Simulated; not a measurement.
Start of a relaxation of (Hf,Sn)O2 alloy cell Hf5Sn3O16 (polar orthorhombic (Pca2_1) start), prepared with a machine-learned potential:

```yaml
crystal:
  lattice:
    - [5.79275, 0.00117, 0.00637]
    - [0.00006, 9.76727, -0.02508]
    - [0.00223, -0.01466, 5.27064]
  atoms:
    - { symbol: Hf, position: [0.57944, 0.37537, 0.30033] }
    - { symbol: Sn, position: [0.58249, 0.87341, 0.29064] }
    - { symbol: Hf, position: [0.92242, 0.37509, 0.79990] }
    - { symbol: Hf, position: [0.92409, 0.87533, 0.78984] }
    - { symbol: Hf, position: [0.42355, 0.12483, 0.79562] }
    - { symbol: Sn, position: [0.41623, 0.62594, 0.79441] }
    - { symbol: Hf, position: [0.07910, 0.12504, 0.29686] }
    - { symbol: Sn, position: [0.08450, 0.62497, 0.29233] }
    - { symbol: O, position: [0.86022, 0.48821, 0.12682] }
    - { symbol: O, position: [0.85910, 0.98713, 0.12349] }
    - { symbol: O, position: [0.64079, 0.48840, 0.62751] }
    - { symbol: O, position: [0.63946, 0.98648, 0.62357] }
    - { symbol: O, position: [0.13811, 0.01364, 0.62596] }
    - { symbol: O, position: [0.14186, 0.51201, 0.62500] }
    - { symbol: O, position: [0.35853, 0.01107, 0.12318] }
    - { symbol: O, position: [0.36112, 0.51231, 0.12623] }
    - { symbol: O, position: [0.36209, 0.23698, 0.46448] }
    - { symbol: O, position: [0.35227, 0.74155, 0.46562] }
    - { symbol: O, position: [0.14010, 0.23697, 0.96544] }
    - { symbol: O, position: [0.14047, 0.73894, 0.96309] }
    - { symbol: O, position: [0.64021, 0.26360, 0.96522] }
    - { symbol: O, position: [0.64203, 0.76138, 0.96026] }
    - { symbol: O, position: [0.86143, 0.26383, 0.46512] }
    - { symbol: O, position: [0.85589, 0.75979, 0.46367] }
```

Level of theory: PBE (plane waves to 420 eV, PAW). No spin–orbit coupling. Its k-point mesh 4×2×4, Fermi–Dirac width 0.01 eV.

Held fixed: nothing of the cell; free forces relaxed under 0.03 eV/Å.

What does it relax into, and how much energy is released?

The energy falls by 0.034 eV, and the end has space group P1.

```yaml
crystal:
  lattice:
    - [5.80221, 0.00197, 0.00122]
    - [0.00144, 9.78384, -0.02962]
    - [-0.00246, -0.01711, 5.27710]
  atoms:
    - { symbol: Hf, position: [0.57680, 0.37614, 0.29967] }
    - { symbol: Sn, position: [0.58004, 0.87271, 0.28948] }
    - { symbol: Hf, position: [0.92538, 0.37623, 0.79955] }
    - { symbol: Hf, position: [0.92796, 0.87448, 0.78954] }
    - { symbol: Hf, position: [0.42700, 0.12406, 0.79554] }
    - { symbol: Sn, position: [0.41894, 0.62609, 0.79409] }
    - { symbol: Hf, position: [0.07615, 0.12493, 0.29577] }
    - { symbol: Sn, position: [0.08274, 0.62545, 0.29305] }
    - { symbol: O, position: [0.86049, 0.48819, 0.12902] }
    - { symbol: O, position: [0.85565, 0.98772, 0.11832] }
    - { symbol: O, position: [0.64192, 0.48906, 0.62905] }
    - { symbol: O, position: [0.63968, 0.98600, 0.61928] }
    - { symbol: O, position: [0.13875, 0.01454, 0.62480] }
    - { symbol: O, position: [0.14383, 0.51216, 0.62159] }
    - { symbol: O, position: [0.35695, 0.01012, 0.12302] }
    - { symbol: O, position: [0.35941, 0.51207, 0.12268] }
    - { symbol: O, position: [0.36103, 0.23712, 0.46751] }
    - { symbol: O, position: [0.35101, 0.74289, 0.46897] }
    - { symbol: O, position: [0.14185, 0.23682, 0.96793] }
    - { symbol: O, position: [0.14037, 0.73756, 0.96463] }
    - { symbol: O, position: [0.64224, 0.26347, 0.96823] }
    - { symbol: O, position: [0.64199, 0.76094, 0.96099] }
    - { symbol: O, position: [0.86007, 0.26371, 0.46908] }
    - { symbol: O, position: [0.85525, 0.75981, 0.46276] }
```
